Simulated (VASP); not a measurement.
**ZrO2: band gap against strain**

ZrO2 (fluorite, Fm-3m, 11.002 Å³/atom and stress up to 0.28 GPa in the relaxed cell, cube axes along x, y and z) under an equal strain ε along all three axes. r2SCAN in VASP (plane waves, PAW), 600 eV, 10×10×10 Γ-centred mesh, Gaussian smearing 0.05 eV; ions are relaxed, or left where forces stay under 0.02 eV/Å, within the symmetry of each cell. Gaps are the smallest on the run's k-mesh, which can miss an edge that lies off it, without spin-orbit coupling; in all rows the valence edge lies at about 1.2 Å⁻¹ from Γ and the conduction edge at Γ.

Here s stands for strain and Eg for gap.

| strain (%) | gap (eV) |
|---|---|
| -3.00 | ? |
| -1.50 | 4.01 |
| -1.00 | 3.96 |
| -0.50 | 3.91 |
| 0.00 | 3.87 |
| 0.50 | 3.82 |
| 1.00 | 3.78 |
| 1.50 | 3.73 |

Fit Eg of the 7 rows that show it with a straight line. Means: s 0, Eg 3.869. About the means, the sum of products is -0.64500 and the sum of squares of s is 7.0000; the slope is their ratio. Least squares gives Eg = 3.869 - 0.0921·s. Residuals (row less fit): 0.003, -0.001, -0.005, 0.001, -0.003, 0.003, -0.001; standard error 0.003 (degrees of freedom: 5). Over these rows the gap moves by -9.2 ± 0.1 eV per unit strain, or -3.1 eV per unit of ln V.

What does the fit predict for Eg at s = -3.00, and how far is the calculated value from it?

Eg = 3.869 - 0.0921 × (-3.0) = 4.145 eV. The calculation gives 4.14 eV, 0.005 eV below the prediction (1.2 % of the range of Eg in the table). The row lies outside the fitted rows, so this is an extrapolation. The scatter of the fitted rows lies at the last printed digit.

The primitive cell can neither tilt nor turn polar against its symmetry, as such crystals can under strain. Other structures, which can take over under pressure, weren't tried. ZrO2 is here the high-temperature cubic form, which is unstable at 0 K; the monoclinic form is the stable one. Rows are the converged runs of the series near zero and its far end, less any whose ions stayed unrelaxed beside relaxed ones; series whose fitted rows scatter by over a few per cent of the range, as at a crossing or softening among them, aren't shown in this form. Most that stay on the fit to the last digits aren't either.
